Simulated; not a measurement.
Surface: C(100) 2x1 dimer surface, 2 rows of 3 dimers, 6 layers, bottom layer H-capped and fixed; cell 10.1 x 7.5 Å; F adsorbed with H on the dimer's other atom; about 4 Å thick over the host's atoms, 24 atoms held. The numbers are results of PBE-D3(BJ) (plane waves to 420 eV, PAW), not measurements. Sampling: 1x2x1 k points. The slab states were run without spin polarisation. Results hold for this slab, coverage and mesh. Energies are static: no zero-point or thermal part.

End point of the saddle search for this step: two adsorbed atoms pair up and leave as HF (intradimer). Atoms near the reaction:

```
atom   x (Å)  y (Å)  z (Å)
-----  -----  -----  -----
C(5)   4.397  1.886  4.715
C(19)  4.397  4.402  4.715
C(42)  6.227  0.633  6.279
C(43)  7.616  0.633  6.260
C(44)  5.730  1.888  5.584
C(45)  8.097  1.900  5.584
C(46)  6.931  1.899  4.574
C(47)  9.433  1.887  4.718
C(56)  6.216  3.144  6.221
C(57)  7.689  3.144  6.388
C(58)  5.730  4.400  5.584
C(59)  8.097  4.388  5.584
C(60)  6.931  4.389  4.574
C(61)  9.433  4.400  4.718
C(62)  6.922  3.144  3.762
C(70)  6.227  5.655  6.279
C(71)  7.616  5.655  6.260
F(84)  6.014  3.144  8.175
H(85)  7.058  3.144  7.850
```

Task: Which atoms move along the unstable mode, and how sharp is the barrier?

Result: 
| atom | x | y | z (unit mode) |
|---|---|---|---|
| H(85) | -0.55 | 0.00 | 0.45 |
| F(84) | 0.22 | 0.00 | 0.53 |
| C(56) | 0.20 | 0.00 | -0.20 |
| C(57) | -0.05 | 0.00 | -0.26 |
The curvature along the mode is -10.7 eV/Å^2 (only the mode vector's overall sign is arbitrary, not the curvature's); the point lies 3.66 eV over the start.
